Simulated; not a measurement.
A structure of (BaO)3/(AgCl)5 rock salt (001) superlattice on BaO off equilibrium:

```xyz
16
Lattice="3.9412 0.0000 0.0000 0.0000 3.9412 0.0000 0.0000 0.0000 22.7616" Properties=species:S:1:pos:R:3 pbc="T T T"
Ba     0.0000     0.0000     0.0631
O      1.9706     1.9706     0.1402
Ba     1.9706     1.9706     2.8452
O      0.0000     0.0000     2.8452
Ba     0.0000     0.0000     5.6273
O      1.9706     1.9706     5.5503
Ag     1.9706     1.9706     7.9840
Cl     0.0000     0.0000     8.6484
Ag     0.0000     0.0000    11.4657
Cl     1.9706     1.9706    11.3557
Ag     1.9706     1.9706    14.2260
Cl     0.0000     0.0000    14.2260
Ag     0.0000     0.0000    16.9864
Cl     1.9706     1.9706    17.0964
Ag     1.9706     1.9706    20.4680
Cl     0.0000     0.0000    19.8036
```

Computed with PBE (plane waves to 420 eV, PAW). Spin–orbit coupling is left out. Its k-point mesh 6×6×1, Fermi–Dirac width 0.01 eV.

**Question.** What forces act on the atoms (eV/Å, in the order given), and what is the pressure?

**Answer.** 
```tsv
atom	Fx	Fy	Fz
Ba1	0.000	0.000	-0.011
O2	0.000	0.000	-0.050
Ba3	0.000	0.000	0.000
O4	0.000	0.000	0.000
Ba5	0.000	0.000	0.011
O6	0.000	0.000	0.050
Ag7	0.000	0.000	-0.063
Cl8	0.000	0.000	-0.005
Ag9	0.000	0.000	0.003
Cl10	0.000	0.000	0.003
Ag11	0.000	0.000	0.000
Cl12	0.000	0.000	0.000
Ag13	0.000	0.000	-0.003
Cl14	0.000	0.000	-0.003
Ag15	0.000	0.000	0.063
Cl16	0.000	0.000	0.005
```

Pressure: -0.31 GPa.
